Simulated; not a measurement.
**(AlN)4/(GaN)5 zinc blende (111) superlattice on AlN (AlN and GaN held in this type, which need not be the stable form)**

A (111) superlattice of 4 double layers of AlN and 5 of GaN (both in the zinc blende type), in-plane lattice that of AlN; the cell holds Al4N9Ga5 (AlN and GaN held in this type, which need not be the stable form). Offsets are the edge of GaN less that of AlN.

Values marked by level come from PBE (plane waves to 420 eV, PAW); r2SCAN (plane waves to 500 eV, PAW); HSE06 (plane waves to 420 eV, PAW); HSE06 with spin-orbit coupling (plane waves to 420 eV, PAW). Geometries and values that name no level are of the first. Values not marked SOC have no spin–orbit coupling; PBE gaps are too small against experiment. Its k-point mesh 9×9×1, Fermi–Dirac width 0.01 eV. HSE06 ran on meshes of its own (6×6×1, 9×9×3); its edges and gaps are taken over the mesh and over extra points off it, mostly where PBE has its edges.

* **period**: 23.48 Å
* **in-plane lattice vector**: 3.113 Å
* **strain of bulk GaN held on this lattice, in plane and along the normal**: -3.20 %, then +1.39 %
* **PBE gap of the superlattice over the mesh and listed points off it**: 2.10 eV
* **slope of the mean potential energy in AlN**: +1.1 MV/cm × e
* **slope of the mean potential energy in GaN**: -1.3 MV/cm × e
* **HSE06 gap of the superlattice over the mesh and listed points off it**: 3.36 eV
* **r2SCAN gap of the superlattice over the mesh and listed points off it**: 2.53 eV
* **HSE06+SOC gap of the superlattice over the mesh and listed points off it**: 3.35 eV
* **valence offset, GaN less AlN (PBE)**: +0.93 eV
* **conduction offset, GaN less AlN (PBE)**: -0.69 eV
* **alignment (PBE)**: type I (straddling)
* **valence offset, GaN less AlN (HSE06 edges on the PBE line-up)**: +1.02 eV
* **conduction offset, GaN less AlN (HSE06 edges on the PBE line-up)**: -0.56 eV
* **alignment (HSE06 edges on the PBE line-up)**: type I (straddling)

```
CELL_PARAMETERS angstrom
      3.11346     0.00000     0.00000
     -1.55673     2.69633     0.00000
      0.00000     0.00000    23.47750
ATOMIC_POSITIONS crystal
  Al 0.00000 0.00000 0.99856
  N  0.00000 0.00000 0.07972
  Al 0.33333 0.66667 0.10690
  N  0.33333 0.66667 0.18802
  Al 0.66667 0.33333 0.21520
  N  0.66667 0.33333 0.29633
  Al 0.00000 0.00000 0.32334
  N  0.00000 0.00000 0.40400
  Ga 0.33333 0.66667 0.43430
  N  0.33333 0.66667 0.51778
  Ga 0.66667 0.33333 0.54761
  N  0.66667 0.33333 0.63116
  Ga 0.00000 0.00000 0.66100
  N  0.00000 0.00000 0.74456
  Ga 0.33333 0.66667 0.77440
  N  0.33333 0.66667 0.85793
  Ga 0.66667 0.33333 0.88796
  N  0.66667 0.33333 0.97207
```
